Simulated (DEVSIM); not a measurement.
System: Ni/ZrO2/p-GaSb capacitor, at 300 K.

```tsv
layer (left to right)	material	thickness (nm)	Na (cm⁻³)
1	ZrO2	2.20	-
2	GaSb	1100	3e17
```

Metal gate on the left, work function 5.1 eV. Fixed charge at the semiconductor interface 0 cm⁻² (in units of +e); no interface traps.

Constants are typed, rounded textbook-type inputs, not results; the design itself was drawn at random and stands for no fabricated device. Values at 300 K.

```
parameter      ZrO2    GaSb
-------------  ----  ------
gap (eV)        5.7   0.726
affinity (eV)   2.6    4.06
permittivity     25    15.7
Nc (cm⁻³)         -  2.1e17
Nv (cm⁻³)         -  1.8e19
```

Simulated with DEVSIM: 1D Poisson equation in equilibrium, Boltzmann statistics, complete ionisation; no quantum confinement or tunnelling. Metal contacts follow the ideal Schottky-Mott rule: no Fermi-level pinning, no interface dipoles.

Give the band bending (positive: bands bend down) and minority sheet density.


```csv
Vg (V),ψs (V),minority carriers (cm⁻²)
0.3,-0.089,< 1e8
0.45,0.027,< 1e8
0.6,0.166,< 1e8
0.75,0.311,< 1e8
0.9,0.456,< 1e8
1.05,0.602,1.4e10
```
